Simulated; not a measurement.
## SnO: thickness series

Consider SnO in the litharge type structure (space group P4/nmm, No. 129; a = 3.770 Å, c = 4.560 Å; layered, stacked along the Cartesian z axis).

Free-standing slabs (4 atom(s) a layer) normal to the stacking axis with 15 Å of vacuum; in-plane cell relaxed.

Level of theory: PBEsol-D3(BJ), PAW, 420 eV (without spin-orbit coupling).

Notes on the quantities. excess energy per area of both faces: slab less bulk energy over the cell's area: twice a surface energy; uncertain by up to 0.1 J/m².

| case | excess energy per area of both faces | gap character | shortest interatomic distance |
|---|---|---|---|
| base | – | – | 2.211 Å |
| 1 layer | ___ | indirect, M–Γ (60 % along) → M–Γ (27 % along) | 2.219 Å |
| 2 layers | 0.9 J/m² | ___ | ___ |
| 3 layers | 1.0 J/m² | indirect, M–Γ (90 % along) → M | 2.211 Å |

### Question
Fill in the withheld entries from the trend.

### Answer

- 1 layer, excess energy per area of both faces: 0.89 J/m²
- 2 layers, gap character: indirect, on the line M–Γ close to Γ, at k = (0.083, 0.083, 0) → M
- 2 layers, shortest interatomic distance: 2.215 Å

Slab and bulk use the same 12 × 12 k-mesh in the plane. No phonon test of stability was made. All final runs are without spin polarisation.
